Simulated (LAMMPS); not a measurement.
MD of CeO2 (fluorite) with 8 % of Ce sites Yb and O vacancies that balance the charge of Yb³⁺, at zero pressure over temperature, 758 atoms (Ce236Yb20O502); each row names its start.

Model: classical MD, Buckingham potential of Lewis and Catlow, J. Phys. C 18, 1149 (1985), first set, used with rigid ions (no shells), PPPM sums, short-range terms cut at 10 Å, modified for these runs by an r^-4 repulsive force inside the short-range force's maximum, run in LAMMPS.

```tsv
T (K), start	state	volume	enthalpy	first peak of g(r), Ce-O	coordination number of Ce by O	D(O)
1000, crystal	crystal in place, with slow hops of O within 100 ps	14.001 ± 0.003 Å³/atom	-33.4858 ± 0.0008 eV/atom	2.29 Å, height 5.5	7.87 (counted to 3.62 Å)	(6.0 ± 0.4) × 10^-7 cm²/s
1200, crystal	superionic: O diffuses in a host lattice that stays in place	14.076 ± 0.001 Å³/atom	-33.4315 ± 0.0005 eV/atom	2.28 Å, height 5.3	7.86 (counted to 3.54 Å)	(1.00 ± 0.06) × 10^-6 cm²/s
1500, crystal	superionic: O diffuses in a host lattice that stays in place	14.196 ± 0.003 Å³/atom	-33.349 ± 0.001 eV/atom	2.27 Å, height 4.9	7.86 (counted to 3.50 Å)	(1.5 ± 0.2) × 10^-6 cm²/s
2000, crystal	superionic: O diffuses in a host lattice that stays in place	14.395 ± 0.004 Å³/atom	-33.213 ± 0.001 eV/atom	2.26 Å, height 4.3	7.85 (counted to 3.54 Å)	(3.8 ± 0.3) × 10^-6 cm²/s
2500, crystal	superionic: O diffuses in a host lattice that stays in place	14.594 ± 0.002 Å³/atom	-33.074 ± 0.001 eV/atom	2.24 Å, height 3.9	7.85 (counted to 3.54 Å)	(5.2 ± 0.3) × 10^-6 cm²/s
```

Caution: the potential ionic pair potential lewis1985a is fitted to static crystal properties with a polarisable anion, which is rigid here.

Caution: the random arrangement on this lattice is imposed, and need not be a phase that exists in equilibrium. It differs from row to row, which adds scatter to D and to the activation energy.

Caution (rows 1200, crystal; 1500, crystal; 2000, crystal; 2500, crystal): a run this short can hold a crystal over, or a liquid under, the potential's own melting point, which these runs don't give.

Estimate the activation energy of O diffusion in the solid. About 0.34 eV from the slope of ln D against 1/T over 1200 to 2500 K, where the host lattice stays in place.

States go by the mean squared displacement: a species diffuses where it passes 1.5 Å², still rises and gives D over 1e-6 cm²/s; a crystal has left its structure where atoms lie 0.35 Å off their sites on average or a cubic box changes its shape by 3 %, or the axial ratios of another lie 8 % off the starting cell's, which the potential's own relaxation can also do.

Errors of D are the spread over four groups of atoms in one short run; a floor of about 5 %, a picked value, is safer.

The ± values are statistical; the model's systematic error is not in them.
